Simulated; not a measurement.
Amorphous titania (Ti$_{24}$O$_{48}$), 72 atoms at 3.35 g/cm³, one PBE-relaxed geometry, zone centre. Methods: PBE, scalar-relativistic without spin-orbit coupling; r2SCAN, scalar-relativistic without spin-orbit coupling; HSE06, scalar-relativistic without spin-orbit coupling. Plane waves to 420 eV (r2SCAN 500 eV); exact exchange is cut at the cell's faces. All rungs ran without spin polarisation.

A CHGNet melt-quench gave the starting glass, which DFT then relaxed. O atoms were pushed apart under 1.9 Å during the dynamics, to hinder bonds among them. The hot cell started wider than the set density and was brought back towards it in steps. It is the lowest in DFT energy of 2 quenches. It is a model cell: composition and starting density were chosen by hand, and all elements were melted together. No dispersion term was used. A short ab initio anneal came between quench and relaxation. Its density started from a set value of 3.35 and ended at 3.35 g/cm³. The simulated quench (nominally 240 K/ps over its main leg) is rapid and tends to freeze in more defects than a deposited or slowly cooled glass has. Values belong to this one cell and scatter from quench to quench. The volume was held where the preparation left it, at a PBE pressure of 0.6 GPa. Stress components on the final sampling reach 0.8 GPa.

The relaxation ran on the zone centre alone. At PBE the gap is 2.69 eV on a 2×2×2 Γ-centred mesh, and the spacing at the zone centre alone 2.75 eV.

### Question
What zone-centre spacing does r2SCAN give, roughly?

### Answer
3.09 eV (+0.34 eV against PBE).

### Question
What zone-centre spacing does HSE06 give, roughly?

### Answer
4.26 eV (+1.52 eV against PBE).

The highest filled and the lowest empty state spread over these numbers of atoms (participation numbers): PBE: 30.4 and 17.0; r2SCAN: 29.3 and 12.8; HSE06: 27.2 and 15.3.
